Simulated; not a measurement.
## (Sn)3/(InSb)1 zinc blende (110) superlattice on Sn (the substrate's cell is 0.1 % off cubic on its mesh, so the two in-plane strains differ)

A (110) superlattice of 3 layers of Sn and 1 of InSb (Sn in the diamond structure, InSb in zinc blende), in-plane lattice that of Sn; the cell holds Sn6In1Sb1; the substrate's cell, relaxed on its own mesh, departs from cubic by 0.1 %.

Computed with PBE (plane waves to 420 eV, PAW). Scalar-relativistic, without spin–orbit coupling; with elements this heavy it can move edges by tenths of an eV. Its k-point mesh 7×5×4, Fermi–Dirac width 0.01 eV.

- period: 9.44 Å
- in-plane lattice vector: 4.710 Å
- strain of bulk InSb held on this lattice, in plane and along the normal: +0.38 and +0.24 %, then -0.18 %
- PBE gap of the superlattice over the mesh and listed points off it: closed, bands overlapping by 0.5 eV

```yaml
crystal:
  lattice:
    - [4.71039, 0.00000, 0.00000]
    - [0.00000, 6.65201, 0.00000]
    - [0.00000, 0.00000, 9.44158]
  atoms:
    - { symbol: Sn, position: [0.00000, 0.00328, 0.00513] }
    - { symbol: Sn, position: [0.50000, 0.25303, 0.99586] }
    - { symbol: Sn, position: [0.50000, 0.48780, 0.25032] }
    - { symbol: Sn, position: [0.00000, 0.73844, 0.25032] }
    - { symbol: Sn, position: [0.00000, 0.00328, 0.49551] }
    - { symbol: Sn, position: [0.50000, 0.25303, 0.50478] }
    - { symbol: In, position: [0.50000, 0.50385, 0.75032] }
    - { symbol: Sb, position: [0.00000, 0.75729, 0.75032] }
```
